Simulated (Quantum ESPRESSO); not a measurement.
# A self-consistent single point of Sb₃O₄F (P2/c, 16 atoms in the cell) with Quantum ESPRESSO

Method: PBEsol, GBRV 1.5 ultrasoft (PBESOL) pseudopotentials (plane waves; Quantum ESPRESSO).

Input as run:

```fortran
&control
    calculation = 'scf',
    outdir = './tmp/',
    pseudo_dir = './',
    tprnfor = .true.,
    tstress = .true.,
/
&system
    ibrav = -12,
    A = 9.4699400000,
    B = 5.3674200000,
    C = 5.6702697503,
    cosAC = -0.042135561538,
    nat = 16,
    ntyp = 3,
    ecutwfc = 40,
    ecutrho = 200,
    occupations = 'fixed',
    nbnd = 84,
/
&electrons
    conv_thr = 1.0e-11,
/
ATOMIC_SPECIES
Sb   121.7600  sb_pbesol_v1.4.uspp.F.UPF
O     15.9990  o_pbesol_v1.2.uspp.F.UPF
F     18.9984  f_pbesol_v1.4.uspp.F.UPF
ATOMIC_POSITIONS alat
Sb    0.8054146885    0.1663400636    0.1077777217
Sb    0.1693560070    0.4004449425    0.4904556357
Sb    0.1819706592    0.1663400636    0.1913389570
Sb    0.7928000362    0.4004449425    0.4068944003
Sb    0.4936926739    0.4671328663    0.1495583393
Sb    0.4810780216    0.0996521398    0.4486750180
O     0.7144020656    0.2586183304    0.2731114746
O     0.2603686299    0.3081666756    0.3251218827
O     0.2729832821    0.2586183304    0.0260052040
O     0.7017874133    0.3081666756    0.5722281533
O     0.6183187894    0.0512203610    0.0559886599
O     0.3564519061    0.5155646450    0.5422446974
O     0.3690665584    0.0512203610    0.2431280188
O     0.6057041371    0.5155646450    0.3551053386
F    -0.0063073261    0.3259693927    0.1495583393
F    -0.0189219784    0.2408156134    0.4486750180
K_POINTS automatic
2 5 4  0 0 0
```

Log, with long lists cut:

```
     G-vector sticks info
     --------------------
     sticks:   dense  smooth     PW     G-vecs:    dense   smooth      PW
     Sum        2885    2313    655                92825    66393   10103

     bravais-lattice index     =          -12
     lattice parameter (alat)  =      17.8956  a.u.
     unit-cell volume          =    1943.2437 (a.u.)^3
     number of atoms/cell      =           16
     number of atomic types    =            3
     number of electrons       =       152.00
     number of Kohn-Sham states=           84
     kinetic-energy cutoff     =      40.0000  Ry
     charge density cutoff     =     200.0000  Ry
     scf convergence threshold =      1.0E-11
     mixing beta               =       0.7000
     number of iterations used =            8  plain     mixing
     Exchange-correlation= SLA  PW   PSX  PSC
                           (   1   4  10   8   0   0   0)

     crystal axes: (cart. coord. in units of alat)
               a(1) = (   1.000000   0.000000   0.000000 )
               a(2) = (   0.000000   0.566785   0.000000 )
               a(3) = (  -0.025229   0.000000   0.598233 )

     reciprocal axes: (cart. coord. in units 2 pi/alat)
               b(1) = (  1.000000 -0.000000  0.042173 )
               b(2) = (  0.000000  1.764337 -0.000000 )
               b(3) = (  0.000000  0.000000  1.671588 )

     ./sb_pbesol_v1.4.uspp.F.UPF
     Pseudo is Ultrasoft + core correction, Zval = 15.0
     Using radial grid of  891 points,  6 beta functions with:
     Q(r) pseudized with  8 coefficients,  rinner =    1.350   1.350   1.350
                                                       1.350   1.350

     ./o_pbesol_v1.2.uspp.F.UPF
     Pseudo is Ultrasoft + core correction, Zval =  6.0
     Using radial grid of  737 points,  5 beta functions with:
     Q(r) pseudized with  8 coefficients,  rinner =    0.900   0.900   0.900
   [... lines left out ...]
         9        O      tau(   9) = (   0.2729833   0.2586183   0.0260052  )
        10        O      tau(  10) = (   0.7017874   0.3081667   0.5722282  )
        11        O      tau(  11) = (   0.6183188   0.0512204   0.0559887  )
        12        O      tau(  12) = (   0.3564519   0.5155646   0.5422447  )
        13        O      tau(  13) = (   0.3690666   0.0512204   0.2431280  )
        14        O      tau(  14) = (   0.6057041   0.5155646   0.3551053  )
        15        F      tau(  15) = (  -0.0063073   0.3259694   0.1495583  )
        16        F      tau(  16) = (  -0.0189220   0.2408156   0.4486750  )

     number of k points=    18
                       cart. coord. in units 2pi/alat
        k(    1) = (   0.0000000   0.0000000   0.0000000), wk =   0.0500000
        k(    2) = (   0.0000000   0.0000000   0.4178971), wk =   0.1000000
        k(    3) = (   0.0000000   0.0000000  -0.8357942), wk =   0.0500000
   [... 15 lines left out ...]

     Dense  grid:    92825 G-vectors     FFT dimensions: (  81,  45,  50)

     Smooth grid:    66393 G-vectors     FFT dimensions: (  75,  45,  48)

     Initial potential from superposition of free atoms

     starting charge     145.9999, renormalised to     152.0000
     Self-consistent Calculation

     iteration #  1     ecut=    40.00 Ry     beta= 0.70
     Davidson diagonalization with overlap
     ethr =  1.00E-02,  avg # of iterations =  2.5

     total energy              =   -1460.77042145 Ry
     estimated scf accuracy    <       4.40169731 Ry

     iteration #  2     ecut=    40.00 Ry     beta= 0.70
     Davidson diagonalization with overlap
     ethr =  2.90E-03,  avg # of iterations =  3.0

     total energy              =   -1460.83586033 Ry
     estimated scf accuracy    <       7.15709447 Ry

     iteration #  3     ecut=    40.00 Ry     beta= 0.70
     Davidson diagonalization with overlap
     ethr =  2.90E-03,  avg # of iterations =  3.0

     total energy              =   -1462.45745768 Ry
     estimated scf accuracy    <       1.21823019 Ry

   [... 11 blocks of this kind left out ...]

     iteration # 15     ecut=    40.00 Ry     beta= 0.70
     Davidson diagonalization with overlap
     ethr =  1.00E-13,  avg # of iterations =  1.9

     total energy              =   -1462.67606658 Ry
     estimated scf accuracy    <          1.3E-11 Ry

     iteration # 16     ecut=    40.00 Ry     beta= 0.70
     Davidson diagonalization with overlap
     ethr =  1.00E-13,  avg # of iterations =  1.0
     End of self-consistent calculation

          k = 0.0000 0.0000 0.0000 (  8295 PWs)   bands (ev):

   -22.4748 -22.4706 -22.4704 -22.4609 -22.4467 -22.4296 -22.3899 -22.3873
   -22.3826 -22.3817 -22.3611 -22.3603 -22.3166 -22.3159 -22.3074 -22.3071
   -22.2723 -22.2686 -22.2683 -22.2668 -22.2511 -22.2196 -22.2059 -22.2049
   -22.1940 -22.1832 -22.1344 -22.1042 -22.0942 -22.0774 -15.5845 -15.3604
   -12.7819 -12.4144 -11.7611 -11.3402 -11.0717 -10.9398 -10.9149 -10.8848
    -3.5382  -3.5089  -2.6357  -2.3540  -0.9413   0.0984   0.6129   1.0442
     1.2181   1.2970   1.4770   1.6694   1.8338   1.9394   2.2926   2.5481
     2.5569   2.6963   2.9199   3.4214   3.4455   3.6731   3.6967   3.7876
     3.8164   4.0041   4.0294   4.0945   4.2760   4.7457   4.7558   5.0619
     5.3801   5.4390   5.6410   5.9693   9.1609   9.2588   9.2869   9.4082
     9.8065  10.0794  10.2671  11.3271

          k = 0.0000 0.0000 0.4179 (  8305 PWs)   bands (ev):

   -22.4748 -22.4736 -22.4681 -22.4621 -22.4322 -22.4216 -22.3884 -22.3859
   -22.3857 -22.3848 -22.3706 -22.3691 -22.3160 -22.3155 -22.3076 -22.3070
   -22.2717 -22.2691 -22.2688 -22.2676 -22.2481 -22.2232 -22.2138 -22.2115
   -22.1826 -22.1757 -22.1323 -22.1108 -22.0916 -22.0790 -15.5518 -15.3934
   -12.6319 -12.2594 -11.6817 -11.6442 -11.3472 -11.0390 -10.8689 -10.7800
    -3.4163  -3.0454  -2.5257  -2.2104  -1.2736  -0.2133   0.7834   0.9687
     1.1399   1.2172   1.4155   1.6226   1.8443   2.1085   2.3255   2.3903
     2.7403   2.7482   3.1654   3.1967   3.4428   3.5902   3.6186   3.6628
     3.7890   3.9051   3.9778   4.1171   4.2968   4.5433   4.6467   5.0447
     5.4048   5.5173   5.5205   5.8529   9.2406   9.2565   9.4653   9.8679
    10.2299  10.6141  10.6566  10.8388

   [... 16 blocks of this kind left out ...]

     highest occupied, lowest unoccupied level (ev):     6.2117    8.8306

!    total energy              =   -1462.67606658 Ry
     estimated scf accuracy    <          2.4E-13 Ry

     The total energy is the sum of the following terms:
     one-electron contribution =    -796.79440180 Ry
     hartree contribution      =     481.80710887 Ry
   [... lines left out ...]
     atom    4 type  1   force =    -0.00564939   -0.00916708   -0.00079706
     atom    5 type  1   force =     0.00000000    0.00593540    0.00000000
     atom    6 type  1   force =     0.00000000   -0.00593540    0.00000000
     atom    7 type  2   force =     0.00488931   -0.00029788   -0.00255955
     atom    8 type  2   force =    -0.00488931    0.00029788    0.00255955
     atom    9 type  2   force =    -0.00488931   -0.00029788    0.00255955
     atom   10 type  2   force =     0.00488931    0.00029788   -0.00255955
     atom   11 type  2   force =    -0.00156558   -0.00056372   -0.00032865
     atom   12 type  2   force =     0.00156558    0.00056372    0.00032865
     atom   13 type  2   force =     0.00156558   -0.00056372    0.00032865
     atom   14 type  2   force =    -0.00156558    0.00056372   -0.00032865
     atom   15 type  3   force =     0.00000000   -0.00484445    0.00000000
     atom   16 type  3   force =     0.00000000    0.00484445    0.00000000

     Total force =     0.026785     Total SCF correction =     0.000003

          total   stress  (Ry/bohr**3)                   (kbar)     P=      -29.69
  -0.00019998   0.00000000   0.00000773          -29.42        0.00        1.14
   0.00000000  -0.00019372   0.00000000            0.00      -28.50        0.00
   0.00000773   0.00000000  -0.00021179            1.14        0.00      -31.15

   JOB DONE.
```

The run converged in 16 iterations.

The starting cell comes from a database of computed structures (which also holds hypothetical and non-ambient phases and stackings), without a prior relaxation at this level. Spin-orbit coupling is off.

Cost on one core of a shared machine: roughly 7 min.
